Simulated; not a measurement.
# Computed paths: interstitial C in bcc Nb, neutral cell

Consider interstitial C in bcc Nb, neutral cell. Level of theory: PBE, PAW (plane waves to 420 eV).

Cell of 36 host sites held at the relaxed PBE lattice; a 2×2×3 k-point mesh shifted by half a step; Fermi-Dirac width 0.10 eV, spin-restricted; finite-size errors left in. Both ends of the hop are octahedral sites, which are equivalent in bulk bcc Nb. The forward and backward barriers differ only because the cell (3×3×2 conventional cells) is thinner along one axis; in a large crystal they would be equal. No zero-point or tunnelling terms. Sites that were not tried may lie lower.

Barriers: single points on a 3×3×4 k-point mesh shifted by half a step at the bands' geometries (they differ from the bands' own by up to 0.06 eV, and are uncertain by about as much).

| Route | Start site over the lowest site run (eV) | Hop (Å) | Forward barrier (eV) | Backward barrier (eV) | Neighbours at the start | Neighbours at the saddle | Saddle order | Forward, on the band's own sampling (eV) |
|---|---|---|---|---|---|---|---|---|
| C jumps to a neighbouring octahedral site, the Nb atoms around it relaxing | 0.00 | 1.65 | 1.30 | 1.04 | 2 Nb at 2.04, 4 Nb at 2.24 Å | 2 Nb at 2.03, 2 Nb at 2.06 Å | not checked, on a symmetry element | 1.36 |

Paths come from CI-NEB runs.  A band can be held on a symmetry element, so unchecked saddle points there may be too high.
